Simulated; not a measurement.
P on the Mg site + O vacancy in rock-salt MgO (start: the Mg site; O 2.13 Å away; 64-site cell, 2×2×2 shifted sampling). Method: PBE, PAW (plane waves to 420 eV). Total energies of the localised charge states, counted from that of charge +2, and their image corrections (point charge with alignment); the host's valence-band maximum lies at 7.775 eV on the cells' energy zero and its gap is 4.46 eV.

```
charge         moment (μB)  E − E(first) (eV)  correction (eV)
------  ------------------  -----------------  ---------------
+2                     1.0              0.000            0.644
+1      not spin-polarised             10.261            0.116
0                      1.0             21.621            0.000
−1      not spin-polarised             32.060            0.312
```

Question: Derive the transition levels above the valence-band maximum and say which of them are thermodynamic.

Answer: A level is the Fermi energy at which two charges have equal formation energy: ε(q/q′) = [E(q′) + corr(q′) − E(q) − corr(q)] / (q − q′) − E_VBM.
ε(+2/+1) = [(10.261 + 0.116) − (0.000 + 0.644)] / 1 − 7.775 = 1.96 eV
ε(+1/0) = [(21.621 + 0.000) − (10.261 + 0.116)] / 1 − 7.775 = 3.47 eV
ε(0/−1) = [(32.060 + 0.312) − (21.621 + 0.000)] / 1 − 7.775 = 2.98 eV
Charge 0 lies above the lower envelope where its neighbours cross, so the level that counts is ε(+1/−1) = [(32.060 + 0.312) − (10.261 + 0.116)] / 2 − 7.775 = 3.22 eV.
Thermodynamic levels at least 0.1 eV inside the gap: (+2/+1) at 1.96 eV; (+1/−1) at 3.22 eV. They hold to tenths of an eV in this cell. Charges with a result: +2, +1, 0, −1. Others weren't obtained, and one of them could lie lower, also by skipping a charge. The geometries come from one start, and only the lowest spin was tried for each charge: with phosphorus's open p shell, a triplet (+1, −1) or quartet (0) could lie lower and change the levels, also whether charge 0 is skipped. Flagged in the runs: a strain field that reaches the edge of the cell.
